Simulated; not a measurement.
A structure of (Sc,Ti)Al3 alloy cell Al24Sc7Ti (Cu3Au (L1_2) type start) off equilibrium:

```xyz
32
Lattice="8.1852 0.0000 0.0000 0.0000 8.1852 0.0000 0.0000 0.0000 8.1852" Properties=species:S:1:pos:R:3 pbc="T T T"
Sc     0.0000     0.0000     0.0000
Sc     0.0000     0.0000     4.0926
Sc     0.0000     4.0926     0.0000
Ti     0.0000     4.0926     4.0926
Sc     4.0926     0.0000     0.0000
Sc     4.0926     0.0000     4.0926
Sc     4.0926     4.0926     0.0000
Sc     4.0926     4.0926     4.0926
Al     2.0447     0.0000     2.0479
Al     2.0447     0.0000     6.1372
Al     2.0041     4.0926     2.0885
Al     2.0041     4.0926     6.0967
Al     6.1405     0.0000     2.0479
Al     6.1405     0.0000     6.1372
Al     6.1810     4.0926     2.0885
Al     6.1810     4.0926     6.0967
Al     0.0000     2.0885     2.0885
Al     0.0000     2.0885     6.0967
Al     0.0000     6.0967     2.0885
Al     0.0000     6.0967     6.0967
Al     4.0926     2.0479     2.0479
Al     4.0926     2.0479     6.1372
Al     4.0926     6.1372     2.0479
Al     4.0926     6.1372     6.1372
Al     2.0447     2.0479     0.0000
Al     2.0041     2.0885     4.0926
Al     2.0447     6.1372     0.0000
Al     2.0041     6.0967     4.0926
Al     6.1405     2.0479     0.0000
Al     6.1810     2.0885     4.0926
Al     6.1405     6.1372     0.0000
Al     6.1810     6.0967     4.0926
```

Method: PBE (plane waves to 420 eV, PAW). No spin–orbit coupling; the runs are not spin-polarised. Its k-point mesh 4×4×4, Fermi–Dirac width 0.05 eV.

**Question.** What forces act on the atoms (eV/Å, in the order given), and what is the pressure?

**Answer.** 
```json
[
 {"atom": "Sc1", "Fx": "0.000", "Fy": "0.000", "Fz": "0.000"},
 {"atom": "Sc2", "Fx": "0.000", "Fy": "0.000", "Fz": "0.000"},
 {"atom": "Sc3", "Fx": "0.000", "Fy": "0.000", "Fz": "0.000"},
 {"atom": "Ti4", "Fx": "0.000", "Fy": "0.000", "Fz": "0.000"},
 {"atom": "Sc5", "Fx": "0.000", "Fy": "0.000", "Fz": "0.000"},
 {"atom": "Sc6", "Fx": "0.000", "Fy": "0.000", "Fz": "0.000"},
 {"atom": "Sc7", "Fx": "0.000", "Fy": "0.000", "Fz": "0.000"},
 {"atom": "Sc8", "Fx": "0.000", "Fy": "0.000", "Fz": "0.000"},
 {"atom": "Al9", "Fx": "-0.032", "Fy": "0.000", "Fz": "0.032"},
 {"atom": "Al10", "Fx": "-0.032", "Fy": "0.000", "Fz": "-0.032"},
 {"atom": "Al11", "Fx": "0.168", "Fy": "0.000", "Fz": "-0.168"},
 {"atom": "Al12", "Fx": "0.168", "Fy": "0.000", "Fz": "0.168"},
 {"atom": "Al13", "Fx": "0.032", "Fy": "0.000", "Fz": "0.032"},
 {"atom": "Al14", "Fx": "0.032", "Fy": "0.000", "Fz": "-0.032"},
 {"atom": "Al15", "Fx": "-0.168", "Fy": "0.000", "Fz": "-0.168"},
 {"atom": "Al16", "Fx": "-0.168", "Fy": "0.000", "Fz": "0.168"},
 {"atom": "Al17", "Fx": "0.000", "Fy": "-0.168", "Fz": "-0.168"},
 {"atom": "Al18", "Fx": "0.000", "Fy": "-0.168", "Fz": "0.168"},
 {"atom": "Al19", "Fx": "0.000", "Fy": "0.168", "Fz": "-0.168"},
 {"atom": "Al20", "Fx": "0.000", "Fy": "0.168", "Fz": "0.168"},
 {"atom": "Al21", "Fx": "0.000", "Fy": "0.032", "Fz": "0.032"},
 {"atom": "Al22", "Fx": "0.000", "Fy": "0.032", "Fz": "-0.032"},
 {"atom": "Al23", "Fx": "0.000", "Fy": "-0.032", "Fz": "0.032"},
 {"atom": "Al24", "Fx": "0.000", "Fy": "-0.032", "Fz": "-0.032"},
 {"atom": "Al25", "Fx": "-0.032", "Fy": "0.032", "Fz": "0.000"},
 {"atom": "Al26", "Fx": "0.168", "Fy": "-0.168", "Fz": "0.000"},
 {"atom": "Al27", "Fx": "-0.032", "Fy": "-0.032", "Fz": "0.000"},
 {"atom": "Al28", "Fx": "0.168", "Fy": "0.168", "Fz": "0.000"},
 {"atom": "Al29", "Fx": "0.032", "Fy": "0.032", "Fz": "0.000"},
 {"atom": "Al30", "Fx": "-0.168", "Fy": "-0.168", "Fz": "0.000"},
 {"atom": "Al31", "Fx": "0.032", "Fy": "-0.032", "Fz": "0.000"},
 {"atom": "Al32", "Fx": "-0.168", "Fy": "0.168", "Fz": "0.000"}
]
```

Pressure: -0.11 GPa.
